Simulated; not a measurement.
H on the 1x1 (001) surface of tetragonal WSi2 (cut with top plane Si), one in a 2x2 cell: adsorption energies (eV for each) against ½ H2(g) (plane waves, PAW). Structures relaxed with PBE; the other functionals are single points on them, with slab and gas at the same level. No dispersion, zero-point or thermal terms. Rows are starts at which the adsorbate stayed.

Set-up: 25 atoms, 6.4 Å thick at the start under the adsorbate (thin: gaps and levels are the slab's own); mesh 5x5x1; 0.1 eV smearing; dipole correction on; 12 atoms held, the rest relaxed; each run with such symmetry as its start has; no spin, no spin-orbit, no U, no dispersion correction.

```json
[
 {"site": "top Si", "PBE": "-0.58", "RPBE": "-0.53"},
 {"site": "over W at depth 1.3 Å", "PBE": "0.12", "RPBE": "0.25"},
 {"site": "bridge Si-Si (span 3.2 Å)", "PBE": "0.41", "RPBE": "0.48"}
]
```

RPBE moves the energies by 0.08 eV on average against PBE and puts 'top Si' lowest, as PBE does.

The program is a quantum-chemistry and plane-wave code.
